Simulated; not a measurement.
Start of a relaxation of Ir (face-centred cubic start, 16-atom cell) (held in this type by symmetry, stable or not):

```
CELL_PARAMETERS angstrom
      3.85393     3.85393     3.85393
      3.85393    -3.85393     3.85393
      3.85393    -3.85393    -3.85393
ATOMIC_POSITIONS crystal
  Ir 0.00000 0.75000 0.75000
  Ir 0.25000 0.00000 0.75000
  Ir 0.00000 0.50000 0.50000
  Ir 0.50000 0.25000 0.75000
  Ir 0.25000 0.75000 0.50000
  Ir 0.75000 0.50000 0.75000
  Ir 0.00000 0.25000 0.25000
  Ir 0.50000 0.00000 0.50000
  Ir 0.25000 0.50000 0.25000
  Ir 0.75000 0.25000 0.50000
  Ir 0.50000 0.75000 0.25000
  Ir 0.00000 0.00000 0.00000
  Ir 0.25000 0.25000 0.00000
  Ir 0.75000 0.00000 0.25000
  Ir 0.50000 0.50000 0.00000
  Ir 0.75000 0.75000 0.00000
```

All values below come from PBE (plane waves to 420 eV, PAW). Scalar-relativistic, without spin–orbit coupling. Its k-point mesh 6×6×6, Fermi–Dirac width 0.05 eV.

Held fixed: nothing of the cell; free forces relaxed under 0.03 eV/Å.

### Question
What does it relax into, and how much energy is released?

### Answer
The energy falls by 0.044 eV, and the end has space group Fm-3m, which the start had and the run cannot lower.

```
CELL_PARAMETERS angstrom
      3.87096     3.87096     3.87096
      3.87096    -3.87096     3.87096
      3.87096    -3.87096    -3.87096
ATOMIC_POSITIONS crystal
  Ir 0.00000 0.75000 0.75000
  Ir 0.25000 0.00000 0.75000
  Ir 0.00000 0.50000 0.50000
  Ir 0.50000 0.25000 0.75000
  Ir 0.25000 0.75000 0.50000
  Ir 0.75000 0.50000 0.75000
  Ir 0.00000 0.25000 0.25000
  Ir 0.50000 0.00000 0.50000
  Ir 0.25000 0.50000 0.25000
  Ir 0.75000 0.25000 0.50000
  Ir 0.50000 0.75000 0.25000
  Ir 0.00000 0.00000 0.00000
  Ir 0.25000 0.25000 0.00000
  Ir 0.75000 0.00000 0.25000
  Ir 0.50000 0.50000 0.00000
  Ir 0.75000 0.75000 0.00000
```
